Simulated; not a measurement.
CsSnBr3: response to strain

Base system: CsSnBr₃ in the cubic perovskite structure (space group Pm-3m, No. 221; a = 5.764 Å). Axes: x, y, z lie along the cube axes.

Strains are applied to the cell and any free atomic positions relax; under biaxial strain the out-of-plane vector relaxes too; under stress the whole cell relaxes.

Computed with PBEsol, spin-orbit coupling left out.

Notes on the quantities. energy relative to the base: free energy F.

```csv
variant,energy relative to the base,band gap,gap character
base,0 meV/atom,0.22 eV,–
"biaxial strain −0.86 %, plane normal [001], relaxed out of plane",+1.0 meV/atom,0.08 eV,direct at A
"biaxial strain +3.34 %, plane normal [110], relaxed out of plane",?,0.28 eV,direct at T
uniaxial strain ε_xx = +0.45 %,+0.1 meV/atom,0.22 eV,direct at A
uniaxial strain ε_yy = +1.66 %,+1.6 meV/atom,0.23 eV,direct at A
uniaxial strain ε_zz = +4.30 %,+9.8 meV/atom,0.25 eV,direct at A
"uniaxial stress, 2 GPa tension along x",+14 meV/atom,0.16 eV,direct at A
"uniaxial stress, 2 GPa compression along x",+7.5 meV/atom,?,–
tensor shear ε_yz = −2.25 %,+1.2 meV/atom,0.15 eV,direct at T
```

Problem. What belongs in the blanks?

Solution. 
- biaxial strain +3.34 %, plane normal [110], relaxed out of plane, energy relative to the base: +8.7 meV/atom
- uniaxial stress, 2 GPa compression along x, band gap: zero

A case with no gap was solved on a k-mesh chosen for an insulator, which is coarse for it. Beyond what the load breaks, stability against distortions was not tested. All final runs are without spin polarisation. Many cubic perovskites are stable only at high temperature; tilts and polar distortions were not tested. The zero or small gap of CsSnBr3 can change with the level of theory. Labels are those of the standard path for the cell's own space group.
